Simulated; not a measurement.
# Zr2Si (I4/mcm, No. 140, 6 atoms in the primitive cell, a and c of the conventional cell; start mp-1278): properties by level of theory

```
level (code)           lattice parameter a (Å)  lattice parameter c (Å)  cohesive energy (eV/atom)
---------------------  -----------------------  -----------------------  -------------------------
PBE                             6.626                    5.313                       6.44
r²SCAN                          6.629                    5.300                       6.17
r²SCAN+rVV10                    6.613                    5.288                       6.43
```

Caveats: the relaxation could not lower the start's symmetry, so the cell can be a saddle point above a distorted one (PBE, r²SCAN, r²SCAN+rVV10). The program's density-functional and Hartree–Fock values are scalar-relativistic unless marked +SOC, with PAW data made under PBE.

Free atoms are spin-polarised, in the lowest state found; at levels without +SOC their spin–orbit coupling is left out.

A start named mp-… is a Materials Project structure, which need not be a measured phase.

The program is an electronic-structure code.
